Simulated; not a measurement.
## One structure in several materials: (100) film, 5 layers, bare

Computed with PBE (plane waves to 420 eV, PAW).

Model cells with vacuum, each cut from its own PBE crystal and relaxed in the symmetry of the start; in-plane lattice held, smallest surface cell. Spin was allowed only where a name says so.

No spin-orbit coupling.

```json
[
 {"material": "Ta (bcc)", "work function (eV)": "3.76"},
 {"material": "Na (bcc)", "work function (eV)": "2.58"},
 {"material": "K (bcc)", "work function (eV)": "[?]"},
 {"material": "Nb (bcc)", "work function (eV)": "3.58"},
 {"material": "Ba (bcc)", "work function (eV)": "2.34"},
 {"material": "W (bcc)", "work function (eV)": "4.14"},
 {"material": "Li (bcc)", "work function (eV)": "2.94"},
 {"material": "Mo (bcc)", "work function (eV)": "3.93"},
 {"material": "V (bcc)", "work function (eV)": "[?]"}
]
```

Q: Complete the blanks.

A: 
- K (bcc), work function (eV): 2.18
- V (bcc), work function (eV): 3.71
